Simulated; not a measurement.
**2 layers of TaS2, started at antiparallel, shifted by (1/3,2/3) (TaS2 trigonal-prismatic (1H); facing S atop S, which symmetry holds and which is mostly a maximum against sliding)**

Values marked by level come from PBE+D3(BJ) (plane waves to 420 eV, PAW); PBE (plane waves to 420 eV, PAW); r2SCAN (plane waves to 500 eV, PAW). Geometries and values that name no level are of the first. Spin–orbit coupling is left out; the runs are not spin-polarised. Its k-point mesh 15×15×1, Fermi–Dirac width 0.05 eV. A dipole correction is on.

The gap between facing atomic planes is 3.35 Å. The step of the vacuum level across the stack (top less bottom) comes out as 0.00 eV and the interaction energy of the frozen layers is -23.0 meV/Å². The interaction energy without the D3 term at this geometry comes out as +4.2 meV/Å² and the interaction energy at r2SCAN, without a dispersion term, at this geometry is +1.2 meV/Å². The spacing and interaction energy when relaxed at plain PBE (a flat surface, so the spacing is loose) is 4.3 Å and -0.7 meV/Å². The work functions of the lower and upper faces is 5.94 and 5.94 eV.

```
CELL_PARAMETERS angstrom
      3.31285     0.00000     0.00000
     -1.65642     2.86901     0.00000
      0.00000     0.00000    27.38000
ATOMIC_POSITIONS crystal
  S  0.66667 0.33333 0.32439
  Ta 0.33333 0.66667 0.38175
  S  0.66667 0.33333 0.43874
  S  0.66667 0.33333 0.56126
  Ta 0.00000 0.00000 0.61825
  S  0.66667 0.33333 0.67561
```
